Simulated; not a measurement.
**Convergence study of the k-point mesh at a smearing width of 0.3 eV for TiAl (P4mm, 2 atoms in the cell)**

```
CELL_PARAMETERS angstrom
      2.84415     0.00000     0.00000
      0.00000     2.84415     0.00000
      0.00000     0.00000     4.09035
ATOMIC_POSITIONS crystal
  Ti 0.00000 0.00000 0.01222
  Al 0.50000 0.50000 0.50000
```

Method of the run: PBE, PAW files (plane waves).

Base settings: basis.ecutwfc = 30.9 Ry; kpoints.mp_grid.grid = 12 12 8; hamiltonian.xc = pbe; hamiltonian.pseudopotentials = {kind: paw} (the program's default PAW files); scf.occupations.method = gaussian; scf.occupations.width = 0.0073 Ry.

In this ladder: scf.occupations.width = 0.022 Ry.

Only quantities that move along the ladder and can be compared are tabulated.

The count of work is k-points × plane waves × bands × iterations; it is no time. 

The starting cell has typed, rounded lattice constants, without a prior relaxation at this level. Its lattice was rescaled by up to half a per cent. One atom was moved a little off its site on purpose. Spin polarisation is off. The program's pressure includes its estimate of the finite-basis (Pulay) stress.

Steps (kpoints.mp_grid.grid): 4 4 3; 5 5 4; 6 6 4; 7 7 5; 9 9 6; 10 10 7; 13 13 9; 15 15 11; 19 19 13; 22 22 16; 27 27 19.

Task: What is the coarsest kpoints.mp_grid.grid that holds the forces within 0.005 eV/Å of the last step, with all finer ones?

Result: 6 6 4, at 0.029 of the last step's count of work; the step before is off by 0.009 eV/Å.

Task: What is the coarsest kpoints.mp_grid.grid that holds the pressure within 0.05 GPa of the last step, with all finer ones?

Result: 7 7 5, at 0.029 of the last step's count of work; the step before is off by 0.20 GPa.

Task: What is the coarsest kpoints.mp_grid.grid that holds the free energy within 1 meV/atom of the last step, with all finer ones?

Result: 10 10 7, at 0.080 of the last step's count of work; the step before is off by 1.1 meV/atom.

| kpoints.mp_grid.grid | free energy less the last step's (meV/atom) | pressure (GPa) | largest difference of a force vector from the last step's (eV/Å) | count of work / last |
|---|---|---|---|---|
| 4 4 3 | 44.63 | -1.86 | 0.000 | 0.011 |
| 5 5 4 | 21.85 | -1.44 | 0.009 | 0.017 |
| 6 6 4 | -1.40 | -1.63 | 0.002 | 0.029 |
| 7 7 5 | -2.72 | -1.81 | 0.003 | 0.029 |
| 9 9 6 | 1.09 | -1.82 | 0.002 | 0.057 |
| 10 10 7 | -0.30 | -1.82 | 0.003 | 0.080 |
| 13 13 9 | 0.20 | -1.83 | 0.000 | 0.13 |
| 15 15 11 | -0.19 | -1.83 | 0.001 | 0.21 |
| 19 19 13 | -0.02 | -1.83 | 0.000 | 0.37 |
| 22 22 16 | 0.01 | -1.83 | 0.000 | 0.67 |
| 27 27 19 | 0.00 | -1.83 | 0.000 | 1.0 |

Keys are those of the program.
